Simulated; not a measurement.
Consider Ga2O3 (space group C2/m, No. 12).

```yaml
crystal:
  lattice:
    - [6.12784, -1.51953, 0.00000]
    - [6.12784, 1.51953, 0.00000]
    - [-1.38609, 0.00000, 5.64055]
  atoms:
    - { symbol: Ga, position: [0.09052, 0.09052, 0.79479] }
    - { symbol: Ga, position: [0.90948, 0.90948, 0.20521] }
    - { symbol: Ga, position: [0.65873, 0.65873, 0.31448] }
    - { symbol: Ga, position: [0.34127, 0.34127, 0.68552] }
    - { symbol: O, position: [0.16422, 0.16422, 0.10916] }
    - { symbol: O, position: [0.83578, 0.83578, 0.89084] }
    - { symbol: O, position: [0.17334, 0.17334, 0.56352] }
    - { symbol: O, position: [0.82666, 0.82666, 0.43648] }
    - { symbol: O, position: [0.49628, 0.49628, 0.25624] }
    - { symbol: O, position: [0.50372, 0.50372, 0.74376] }
```

All numbers come from r2SCAN/PAW, scalar-relativistic without spin-orbit coupling.

Before the change:

- Band gap = 3.02 eV
- Volume per atom = 10.50 Å³
- Gap character = indirect, k = (0.455, -0.455, -1/2) in the run's primitive reciprocal basis → Γ
- Width of the top valence band = 0.69 eV

Perturbation: every Ga is replaced by Sb; the structure is relaxed again.

Task: How does this affect the band gap?

Result: The band gap drops by 0.73 eV, from 3.02 eV to 2.29 eV.

Task: What does the calculation give for the volume per atom after the change?

Result: The volume per atom rises by 7.323 Å³ to 17.83 Å³.

Task: Estimate the effect on the gap character.

Result: The gap character goes from indirect, k = (0.455, -0.455, -1/2) in the run's primitive reciprocal basis → Γ to indirect, A → M₂.

Task: Estimate the effect on the width of the top valence band.

Result: The width of the top valence band goes up by 0.13 eV (0.69 eV → 0.82 eV).

Spin-orbit coupling, missing from the scalar runs, can matter with Sb. No phonon test of stability was made. As relaxed here, Sb2O3 is a hypothetical phase, not in the database extracts checked. Sb2O3 changed shape or symmetry markedly on relaxing and may have left the parent's structure type.
